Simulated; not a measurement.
Structure of amorphous Ge30Te30 (periodic cell):

```
CELL_PARAMETERS angstrom
     11.98493     0.09739     0.27837
      0.09739    11.69309     0.34160
      0.27837     0.34160    12.21319
ATOMIC_POSITIONS crystal
  Ge 0.33848 0.61939 0.86290
  Ge 0.41302 0.22679 0.50891
  Ge 0.28625 0.41652 0.86268
  Ge 0.96288 0.87297 0.15786
  Ge 0.26159 0.52338 0.23688
  Ge 0.44646 0.67517 0.04466
  Ge 0.14969 0.14217 0.61547
  Ge 0.23262 0.05675 0.94789
  Ge 0.50591 0.56636 0.43918
  Ge 0.79600 0.71528 0.83261
  Ge 0.00332 0.01017 0.38088
  Ge 0.78611 0.76086 0.39845
  Ge 0.49766 0.23439 0.02454
  Ge 0.67976 0.29995 0.43776
  Ge 0.53978 0.63163 0.76526
  Ge 0.98238 0.61533 0.08982
  Ge 0.10080 0.39929 0.77488
  Ge 0.73985 0.45553 0.12447
  Ge 0.89657 0.03032 0.71125
  Ge 0.03280 0.54990 0.50363
  Ge 0.62757 0.94449 0.10788
  Ge 0.11970 0.88486 0.88627
  Ge 0.15097 0.68170 0.95969
  Ge 0.73280 0.51201 0.69852
  Ge 0.44608 0.27815 0.82046
  Ge 0.57660 0.96793 0.69436
  Ge 0.28227 0.71135 0.66850
  Ge 0.87772 0.33340 0.71734
  Ge 0.42943 0.93663 0.38381
  Ge 0.02347 0.28534 0.09202
  Te 0.11583 0.88874 0.66526
  Te 0.56367 0.46280 0.99316
  Te 0.20273 0.37112 0.57716
  Te 0.89819 0.90307 0.93232
  Te 0.78448 0.25274 0.23713
  Te 0.35606 0.09360 0.73789
  Te 0.27929 0.63501 0.45837
  Te 0.59389 0.06523 0.47468
  Te 0.89359 0.46348 0.95903
  Te 0.48812 0.78666 0.59124
  Te 0.02507 0.62588 0.72138
  Te 0.76733 0.68021 0.17350
  Te 0.48523 0.37195 0.32382
  Te 0.52585 0.42036 0.64687
  Te 0.79506 0.98659 0.27535
  Te 0.78089 0.85078 0.63240
  Te 0.10242 0.05434 0.16864
  Te 0.58242 0.82146 0.91136
  Te 0.91914 0.20167 0.53635
  Te 0.04940 0.18263 0.87676
  Te 0.03679 0.47285 0.26344
  Te 0.43638 0.05334 0.17500
  Te 0.52910 0.74191 0.26057
  Te 0.01502 0.77121 0.37897
  Te 0.72051 0.15667 0.99953
  Te 0.24601 0.10670 0.41210
  Te 0.71197 0.17122 0.76696
  Te 0.25156 0.35361 0.07319
  Te 0.24091 0.75019 0.14409
  Te 0.79220 0.52683 0.48141
```

The numbers are results of PBE, scalar-relativistic without spin-orbit coupling, PAW (unnamed code default set, large-core Te) (plane waves to 420 eV), not measurements. Neutral PBE cell, which sets geometry, pressure and energy: sampling: a 2×2×2 Γ-centred mesh; Fermi-Dirac width 0.05 eV; no spin polarisation.

It comes from a melt-quench run on a machine-learned potential (CHGNet), relaxed afterwards by DFT. The hot cell started wider than the set density and was brought back towards it in steps. It is the lowest in DFT energy of 4 quenches. It is a model cell: composition and starting density were chosen by hand, and all elements were melted together. No dispersion term was used. Its density started from a set value of 5.84 and ended at 5.84 g/cm³. The quench (nominally 42 K/ps over its main leg) was far faster than any real one, so the model tends to hold more defects than a real film. One small periodic cell is one sample of the glass; other quenches scatter about these values. The volume was held where the preparation left it and the shape relaxed.

Task: Give the pressure, the energy against reference phases and the spacing of the highest filled and lowest empty levels.

Result: 
```yaml
Pressure on a 2×2×2 Γ-centred mesh: 14.6 kbar
Largest force and stress component on that mesh (the relaxation ran on one k-point at (1/4, 1/4, 1/4)): 0.24 eV/Å and 1.6 GPa
Energy relative to GeTe (R3m) (lowest mix at this level among the phases computed, not always the ambient ones): 0.153 eV/atom
Gap on a 2×2×2 Γ-centred mesh (PBE): within the smearing (under twice its width)
```

Task: At PBE and the zone centre, how localised are the states just below and above the Fermi level (participation number: the atoms over which a state spreads)?

Result: The highest filled state is spread over 35.7 atoms' worth, largest on Te50, with weights by element (charge in smoothed Voronoi cells) Te 0.66, Ge 0.34. The lowest empty state is spread over 40.6 atoms' worth, largest on Te41, with weights by element (charge in smoothed Voronoi cells) Te 0.61, Ge 0.39.

The levels at the Fermi energy are partly filled. A closed spacing in one fast-quenched cell at PBE doesn't show the material to be a metal.

Neighbours within Ge-Ge 2.85 Å, Ge-Te 3.18 Å, Te-Te 3.31 Å count as bonded.
